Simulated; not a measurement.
Consider Ge in the diamond structure (space group Fd-3m, No. 227).

```
Ge
1.0
    0.00000     2.83806     2.83806
    2.83806     0.00000     2.83806
    2.83806     2.83806     0.00000
Ge
2
Direct
  0.50000   0.50000   0.50000
  0.75000   0.75000   0.75000
```

The other end (x = 1) is Si in the diamond structure (space group Fd-3m, No. 227): 20.05 Å³/atom, gap 0.47 eV.

Method: PBEsol (PAW, no SOC), earlier PAW set.

Perturbation: a fraction x = 0.5 of the Ge sites is given to Si, ordered in a cell of 6 atoms (starting symmetry P3m1) and fully relaxed.

Tabulated Pauling electronegativity and covalent radius: Ge 2.01, 1.20 Å; Si 1.90, 1.11 Å.

Starting cell:

```xyz
6
Lattice="-2.7787 0.0000 -2.7787 2.7787 -2.7787 0.0000 -5.5575 -5.5575 5.5575" Properties=species:S:1:pos:R:3 pbc="T T T"
Ge    -5.5575    -5.5575     2.7787
Ge    -2.7787    -2.7787     2.7787
Si     0.0000    -2.7787     0.0000
Ge    -4.1681    -4.1681     4.1681
Si    -1.3894    -4.1681     1.3894
Si    -1.3894    -1.3894    -1.3894
```

What does the calculation give for the deviation of the volume from the linear after the change?

The deviation of the volume from the linear (Vegard-type) interpolation amounts to -0.6 %.

Predict the new gap character.

The gap character (in this cell's own zone, which can be folded) amounts to indirect, Γ → k = (0, 0.400, -1/4) in the run's primitive reciprocal basis. Band edges were sought only on the Γ-centred 10 × 10 × 4 mesh, so the true minimum may lie between its points.

Each cell is one ordered arrangement of few atoms, which overstates ordering effects compared with a random alloy. Whether these cells are dynamically stable was not tested. k-point labels follow each cell's own Brillouin zone.
